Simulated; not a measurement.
The reference is TlInTe$_{2}$ (space group I4/mcm, No. 140; a = 8.4029 Å, c = 7.1326 Å).

The values are results of PBEsol (PAW, without spin-orbit coupling), not measurements.

For the base:

| Item | Value |
|---|---|
| Band gap | 0.27 eV |
| Hole mass | 1.4 mₑ along c, 0.22 mₑ across (at M) |
| Gap character | indirect, M → k = (0.167, 0.167, 1/3) in the run's primitive reciprocal basis |

The change: every Te is replaced by O, then cell and atoms are relaxed.

Tabulated Pauling electronegativity and covalent radius: Te 2.10, 1.38 Å; O 3.44, 0.66 Å.

### Question
What does the calculation give for the band gap, hole mass and gap character after the change?

### Answer
The band gap grows by 0.60 eV (0.27 eV → 0.87 eV); the hole mass goes from 1.4 mₑ along c, 0.22 mₑ across (at M) to 2.7 mₑ along c, 0.78 mₑ across (at M); the gap character becomes indirect, M → X (base: indirect, M → k = (0.167, 0.167, 1/3) in the run's primitive reciprocal basis).

With Te and Tl present, leaving out spin-orbit coupling can change the band edges. Effective masses come from finite differences of ±0.01 Å⁻¹. Stability against distortions was not tested. As relaxed here, TlInO2 is a hypothetical phase, not in the database extracts checked. A zero or small gap of TlInTe2 can be the functional's error rather than a property of the material.
